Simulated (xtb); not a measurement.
xtb 6.7.1, GFN2-xTB: Ta(NMe)(NMe2)(Me)2 (C[N]=[Ta]([CH3])([CH3])[N](C)C), 23 atoms. The geometry is a generated start, not checked to be a minimum at this level.

| Property | Value |
|---|---|
| run flags | --grad |
| method | GFN2-xTB |
| --acc | 1 (default) |
| --etemp (K) | 300 (default) |
| basis functions | 53 |
| valence electrons | 50 |

```xyz
23

Ta    -0.2504     0.2887    -0.3610
N      0.8983     0.0061    -1.7068
C      1.8463    -0.3322    -2.6864
H      1.5377     0.0382    -3.6717
H      2.8226     0.1088    -2.4476
H      1.9696    -1.4217    -2.7496
N      0.2256    -0.3412     1.4680
C      1.1769    -1.3590     1.8305
C     -0.2291     0.3883     2.6231
H      2.0570    -0.9303     2.3327
H      0.7291    -2.0911     2.5152
H      1.5012    -1.8775     0.9266
H     -0.7715    -0.2695     3.3173
H      0.6113     0.8307     3.1802
H     -0.9025     1.1965     2.3266
C     -2.0012    -1.0916    -0.9017
H     -2.8516    -0.4815    -1.2152
H     -2.2989    -1.6663    -0.0249
H     -1.7766    -1.7922    -1.7039
C     -0.9680     2.4178    -0.7259
H     -0.2127     3.1675    -0.4804
H     -1.8384     2.6115    -0.0886
H     -1.2745     2.6002    -1.7564
```

Charge 0 and multiplicity 1 are set for this test and not shown to be the ground state.

One run each on 1 thread. Values of broydamp tried: 0.02, 0.05, 0.1, 0.2, 0.4 (default), 0.6, 0.8, 1.

Problem. Predict the course of the SCC iterations along this series.

Solution. Fewest SCC iterations, within one of each other: 0.2 with 17, 0.4 (default) with 16. The count rises to 25 at 0.02. All converge to one solution.

| broydamp | SCC iterations | end |
|---|---|---|
| 0.02 | 25 | same solution |
| 0.05 | 21 | same solution |
| 0.1 | 18 | same solution |
| 0.2 | 17 | same solution |
| 0.4 (default) | 16 | same solution |
| 0.6 | 18 | same solution |
| 0.8 | 19 | same solution |
| 1 | 20 | same solution |
